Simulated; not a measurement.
Start of a relaxation of Zn(O,S) alloy cell Zn2OS (wurtzite start), prepared with a machine-learned potential:

```
CELL_PARAMETERS angstrom
      7.12657     0.00169    -0.00110
      0.00293    12.37052     0.00417
     -0.00179     0.00392    11.56194
ATOMIC_POSITIONS crystal
  Zn 0.02822 0.17837 0.01239
  Zn 0.00290 0.14858 0.51096
  Zn 0.47590 0.15724 0.02159
  Zn 0.49682 0.14288 0.50442
  Zn 0.22721 0.42119 0.97172
  Zn 0.24808 0.43673 0.49841
  Zn 0.02544 0.65501 0.00150
  Zn 0.00242 0.67387 0.46995
  Zn 0.77532 0.40049 0.98935
  Zn 0.75345 0.43539 0.51198
  Zn 0.47511 0.64977 0.01995
  Zn 0.49837 0.65249 0.50738
  Zn 0.24801 0.94403 0.01698
  Zn 0.22680 0.92698 0.48366
  Zn 0.74506 0.91851 0.00282
  Zn 0.77218 0.92553 0.47072
  Zn 0.24856 0.08457 0.25826
  Zn 0.25046 0.10916 0.76266
  Zn 0.75317 0.10493 0.26093
  Zn 0.74849 0.10248 0.73519
  Zn 0.49354 0.31074 0.24645
  Zn 0.52561 0.31965 0.72447
  Zn 0.27703 0.58580 0.26821
  Zn 0.27414 0.59315 0.76246
  Zn 0.00474 0.31319 0.24601
  Zn 0.97522 0.32255 0.75141
  Zn 0.72021 0.59137 0.26917
  Zn 0.72872 0.56913 0.73236
  Zn 0.46661 0.82632 0.23299
  Zn 0.49957 0.81412 0.73837
  Zn 0.02980 0.85031 0.25839
  Zn 0.00263 0.83577 0.74531
  O  0.00988 0.15786 0.19110
  O  0.00354 0.17011 0.68839
  O  0.49255 0.15450 0.19813
  O  0.49580 0.16423 0.67891
  S  0.25007 0.41693 0.17734
  S  0.24622 0.41659 0.69743
  S  0.00245 0.66916 0.20486
  S  0.00072 0.66054 0.67324
  S  0.74755 0.41434 0.19041
  O  0.75307 0.41014 0.68519
  O  0.49304 0.66572 0.19504
  O  0.50187 0.65634 0.68182
  O  0.25122 0.93105 0.19274
  S  0.25868 0.93379 0.68469
  S  0.74528 0.92470 0.20283
  S  0.74482 0.92377 0.67394
  O  0.24533 0.08392 0.43547
  O  0.24527 0.09445 0.94388
  O  0.75500 0.08790 0.43746
  S  0.75644 0.09527 0.93822
  S  0.50206 0.32736 0.44724
  S  0.49711 0.32341 0.92919
  O  0.25444 0.59115 0.43983
  O  0.25454 0.58018 0.93835
  S  0.99890 0.32870 0.44525
  O  0.00650 0.32503 0.92951
  O  0.74604 0.58859 0.44324
  S  0.74663 0.57881 0.93400
  S  0.49472 0.82782 0.43339
  S  0.48238 0.82593 0.94294
  O  0.00516 0.83753 0.43038
  S  0.01291 0.83391 0.94515
```

These are PBE (plane waves to 420 eV, PAW) values and carry that method's errors. No spin–orbit coupling. Its k-point mesh 3×2×2, Fermi–Dirac width 0.01 eV.

Held fixed: nothing of the cell; free forces relaxed under 0.03 eV/Å.

Task: What does it relax into, and how much energy is released?

Result: The energy falls by 0.228 eV, and the end has space group P1.

```
CELL_PARAMETERS angstrom
      7.12097    -0.00651    -0.00485
     -0.01130    12.33662    -0.00164
     -0.00787    -0.00152    11.55289
ATOMIC_POSITIONS crystal
  Zn 0.02365 0.17778 0.01324
  Zn 0.00378 0.15065 0.51458
  Zn 0.48062 0.15943 0.02382
  Zn 0.49545 0.14426 0.50676
  Zn 0.22851 0.42131 0.97241
  Zn 0.24602 0.43674 0.49532
  Zn 0.02464 0.65530 0.00043
  Zn 0.00210 0.67554 0.47137
  Zn 0.77388 0.39866 0.98899
  Zn 0.75228 0.43335 0.50728
  Zn 0.47917 0.64868 0.02070
  Zn 0.49618 0.65355 0.50916
  Zn 0.24798 0.94309 0.01395
  Zn 0.22714 0.92486 0.48709
  Zn 0.74887 0.91630 0.99860
  Zn 0.77011 0.92355 0.47001
  Zn 0.24849 0.08505 0.26008
  Zn 0.25178 0.10684 0.76666
  Zn 0.75347 0.10438 0.26224
  Zn 0.74747 0.10012 0.73951
  Zn 0.49471 0.31244 0.24460
  Zn 0.52399 0.32039 0.72417
  Zn 0.27422 0.58386 0.26657
  Zn 0.27331 0.59357 0.76423
  Zn 0.00499 0.31565 0.24833
  Zn 0.97658 0.32536 0.74947
  Zn 0.71989 0.58947 0.26781
  Zn 0.73188 0.56993 0.73460
  Zn 0.47067 0.82651 0.23145
  Zn 0.50273 0.81457 0.73892
  Zn 0.02810 0.85113 0.25304
  Zn 0.00114 0.83687 0.74401
  O  0.00987 0.16239 0.19283
  O  0.00045 0.16931 0.69270
  O  0.49170 0.15723 0.19873
  O  0.49920 0.16367 0.68226
  S  0.25057 0.41548 0.17621
  S  0.24974 0.41811 0.69463
  S  0.00285 0.66997 0.20347
  S  0.00274 0.66254 0.67310
  S  0.74885 0.41302 0.18768
  O  0.75040 0.41182 0.68385
  O  0.49195 0.66408 0.19434
  O  0.50172 0.65821 0.68568
  O  0.25300 0.93009 0.19063
  S  0.25804 0.93224 0.68610
  S  0.74559 0.92690 0.19757
  S  0.74600 0.92326 0.67221
  O  0.24257 0.08183 0.43768
  O  0.24761 0.09481 0.94999
  O  0.75624 0.08630 0.43984
  S  0.75508 0.09347 0.94039
  S  0.49918 0.32777 0.44455
  S  0.49525 0.32324 0.92686
  O  0.25579 0.58855 0.43865
  O  0.25341 0.58165 0.93913
  S  0.99815 0.32777 0.44567
  O  0.00489 0.32689 0.92990
  O  0.74148 0.58707 0.44358
  S  0.74915 0.57741 0.93405
  S  0.49107 0.82715 0.43127
  S  0.48437 0.82595 0.94337
  O  0.00528 0.83961 0.42772
  S  0.01398 0.83302 0.94193
```
